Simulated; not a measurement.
Step 7 of a relaxation of a melt-quenched model of amorphous Al$_{28}$O$_{42}$Ti. It is a model cell: composition and starting density were chosen by hand, and all elements were melted together.

```yaml
crystal:
  lattice:
    - [9.19228, 0.00000, 0.00000]
    - [0.00000, 9.19228, 0.00000]
    - [0.00000, 0.00000, 9.19228]
  atoms:
    - { symbol: Al, position: [0.09795, 0.72895, 0.47582] }
    - { symbol: Al, position: [0.90246, 0.65424, 0.73678] }
    - { symbol: Al, position: [0.15735, 0.06200, 0.56066] }
    - { symbol: Al, position: [0.52042, 0.35100, 0.56378] }
    - { symbol: Al, position: [0.46709, 0.50123, 0.89839] }
    - { symbol: Al, position: [0.00626, 0.42460, 0.22740] }
    - { symbol: Al, position: [0.27691, 0.28529, 0.07476] }
    - { symbol: Al, position: [0.08908, 0.58130, 0.95172] }
    - { symbol: Al, position: [0.73364, 0.21363, 0.25608] }
    - { symbol: Al, position: [0.86772, 0.12496, 0.73412] }
    - { symbol: Al, position: [0.83210, 0.97280, 0.46018] }
    - { symbol: Al, position: [0.55940, 0.04468, 0.57602] }
    - { symbol: Al, position: [0.90375, 0.74956, 0.20462] }
    - { symbol: Al, position: [0.09565, 0.92792, 0.92285] }
    - { symbol: Al, position: [0.05752, 0.39129, 0.57958] }
    - { symbol: Al, position: [0.38849, 0.86215, 0.45918] }
    - { symbol: Al, position: [0.77664, 0.49741, 0.43240] }
    - { symbol: Al, position: [0.74667, 0.90149, 0.91943] }
    - { symbol: Al, position: [0.55713, 0.18693, 0.86711] }
    - { symbol: Al, position: [0.79496, 0.39835, 0.96206] }
    - { symbol: Al, position: [0.12039, 0.22433, 0.85162] }
    - { symbol: Al, position: [0.28498, 0.23735, 0.36663] }
    - { symbol: Al, position: [0.28326, 0.76889, 0.15048] }
    - { symbol: Al, position: [0.38115, 0.56940, 0.34765] }
    - { symbol: Al, position: [0.63187, 0.64324, 0.13352] }
    - { symbol: Al, position: [0.04604, 0.05821, 0.20497] }
    - { symbol: Al, position: [0.50396, 0.05160, 0.26439] }
    - { symbol: Al, position: [0.42061, 0.87967, 0.84916] }
    - { symbol: O, position: [0.47050, 0.68223, 0.47942] }
    - { symbol: O, position: [0.44127, 0.62125, 0.16854] }
    - { symbol: O, position: [0.46841, 0.88727, 0.65739] }
    - { symbol: O, position: [0.43139, 0.30988, 0.94752] }
    - { symbol: O, position: [0.95461, 0.41872, 0.41377] }
    - { symbol: O, position: [0.18558, 0.05889, 0.77269] }
    - { symbol: O, position: [0.21446, 0.66948, 0.32944] }
    - { symbol: O, position: [0.91460, 0.51650, 0.87399] }
    - { symbol: O, position: [0.19882, 0.26548, 0.55168] }
    - { symbol: O, position: [0.74575, 0.76684, 0.78346] }
    - { symbol: O, position: [0.98221, 0.28510, 0.72805] }
    - { symbol: O, position: [0.74686, 0.79920, 0.08696] }
    - { symbol: O, position: [0.96943, 0.04438, 0.57944] }
    - { symbol: O, position: [0.39517, 0.88544, 0.26039] }
    - { symbol: O, position: [0.15369, 0.08970, 0.35442] }
    - { symbol: O, position: [0.40860, 0.08211, 0.45483] }
    - { symbol: O, position: [0.73039, 0.02920, 0.64775] }
    - { symbol: O, position: [0.06212, 0.58817, 0.60968] }
    - { symbol: O, position: [0.90778, 0.00770, 0.89160] }
    - { symbol: O, position: [0.76584, 0.59066, 0.59630] }
    - { symbol: O, position: [0.68014, 0.32912, 0.44304] }
    - { symbol: O, position: [0.64013, 0.50611, 0.99789] }
    - { symbol: O, position: [0.87287, 0.08264, 0.29299] }
    - { symbol: O, position: [0.63803, 0.95647, 0.40936] }
    - { symbol: O, position: [0.51005, 0.48427, 0.70298] }
    - { symbol: O, position: [0.17304, 0.39534, 0.93280] }
    - { symbol: O, position: [0.12186, 0.14329, 0.03746] }
    - { symbol: O, position: [0.18724, 0.36690, 0.23186] }
    - { symbol: O, position: [0.28277, 0.87850, 0.98138] }
    - { symbol: O, position: [0.04750, 0.74940, 0.84785] }
    - { symbol: O, position: [0.04728, 0.87717, 0.13068] }
    - { symbol: O, position: [0.73922, 0.24422, 0.86312] }
    - { symbol: O, position: [0.75120, 0.60697, 0.27892] }
    - { symbol: O, position: [0.00490, 0.59314, 0.13545] }
    - { symbol: O, position: [0.56788, 0.99599, 0.91665] }
    - { symbol: O, position: [0.21103, 0.86927, 0.53877] }
    - { symbol: O, position: [0.93337, 0.80276, 0.39717] }
    - { symbol: O, position: [0.40178, 0.39623, 0.41973] }
    - { symbol: O, position: [0.38210, 0.18583, 0.19842] }
    - { symbol: O, position: [0.85285, 0.33464, 0.14195] }
    - { symbol: O, position: [0.50540, 0.20015, 0.68130] }
    - { symbol: O, position: [0.47430, 0.69540, 0.85773] }
    - { symbol: Ti, position: [0.58082, 0.68188, 0.66746] }
```

The numbers are results of PBE, scalar-relativistic without spin-orbit coupling (plane waves to 420 eV, PAW), not measurements. Sampling: the zone centre alone; Fermi-Dirac width 0.02 eV; no spin polarisation.

Question: Give the forces on the atoms.

Answer: 
```
atom     Fx     Fy     Fz
----  -----  -----  -----
Al1    0.12   0.02  -0.05
Al2    0.13  -0.02   0.13
Al3   -0.03  -0.01   0.01
Al4    0.11   0.10  -0.03
Al5   -0.19   0.09  -0.02
Al6    0.11   0.12   0.05
Al7    0.00   0.19   0.20
Al8    0.16  -0.04   0.11
Al9   -0.08  -0.03  -0.08
Al10  -0.15  -0.03  -0.08
Al11   0.13  -0.01   0.02
Al12  -0.01   0.02   0.08
Al13   0.11  -0.09  -0.09
Al14  -0.01  -0.22  -0.07
Al15  -0.06   0.02  -0.11
Al16  -0.18   0.05  -0.16
Al17   0.13  -0.08   0.01
Al18  -0.11  -0.08   0.07
Al19   0.03  -0.04   0.08
Al20   0.10  -0.08   0.21
Al21   0.10   0.26  -0.05
Al22  -0.19   0.10  -0.06
Al23  -0.11  -0.05  -0.13
Al24  -0.12   0.04   0.06
Al25  -0.01   0.06  -0.05
Al26   0.08  -0.07   0.10
Al27   0.22  -0.06   0.12
Al28  -0.14  -0.02   0.22
O29    0.11  -0.13   0.02
O30    0.20   0.02   0.03
O31    0.07  -0.01  -0.01
O32    0.03   0.02  -0.03
O33   -0.02   0.01  -0.07
O34    0.01  -0.09   0.07
O35   -0.02  -0.09   0.02
O36   -0.11  -0.09  -0.07
O37   -0.05   0.13   0.02
O38   -0.07  -0.01  -0.20
O39    0.04  -0.01   0.14
O40   -0.12   0.03   0.03
O41    0.01  -0.14  -0.04
O42    0.10   0.12   0.01
O43    0.01  -0.07   0.02
O44    0.01  -0.02  -0.07
O45   -0.06   0.04  -0.10
O46   -0.08   0.03   0.00
O47    0.01   0.08  -0.05
O48   -0.12   0.09   0.12
O49   -0.06  -0.03  -0.05
O50   -0.09  -0.01  -0.10
O51   -0.04   0.05  -0.03
O52   -0.06  -0.19   0.00
O53    0.22   0.17   0.12
O54    0.02  -0.01  -0.01
O55    0.05   0.03  -0.03
O56    0.00  -0.13   0.04
O57    0.09   0.05  -0.09
O58    0.01   0.01  -0.02
O59   -0.06   0.10   0.00
O60   -0.01   0.04  -0.08
O61   -0.08  -0.05  -0.01
O62   -0.13   0.10  -0.02
O63   -0.10   0.05  -0.03
O64   -0.11   0.06   0.03
O65   -0.08   0.06   0.02
O66    0.01   0.01   0.00
O67    0.01  -0.08   0.04
O68    0.08  -0.12  -0.05
O69    0.04  -0.04   0.03
O70    0.11   0.05  -0.17
Ti71   0.06  -0.20   0.10
```
(forces in eV/Å)
